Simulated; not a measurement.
Consider the following.

```xyz
2
Lattice="0.4194 3.3446 3.2361 3.3446 0.4194 3.2361 3.7640 3.7640 0.0000" Properties=species:S:1:pos:R:3 pbc="T T T"
Tl     0.0000     0.0000     0.0000
Br     3.7640     3.7640     3.2361
```

All values below come from PBEsol with spin-orbit coupling, rigid bands (plane waves, PAW). Condition of this run: uniaxial stress along [110] of -2 GPa (compression positive) (the target of the relaxation). The crystal is TlBr in a strained rocksalt-type structure, not its usual CsCl-type one. How the cell was made: cell and atoms relaxed with PBEsol, then loaded as said.

Q: Predict the electron conductivity mass (n e² τ/σ) at 300 K, by direction if it differs.

A: 0.27 (x), 0.27 (y), 0.52 (z) mₑ.

Q: What conductivity effective mass do dilute holes have at 300 K?

A: 0.43 (x), 0.43 (y), 0.32 (z) mₑ, from the diagonal of the conductivity tensor. The equal x and y values don't mean an isotropic xy plane: the tensor has a large xy element, and holes are much lighter along [110] than perpendicular to it in that plane.

Q: And the band gap?

A: 1.16 eV at this level; semilocal functionals usually fall short of the measured gap.

Rigid bands, one relaxation time for all states, no polarons.
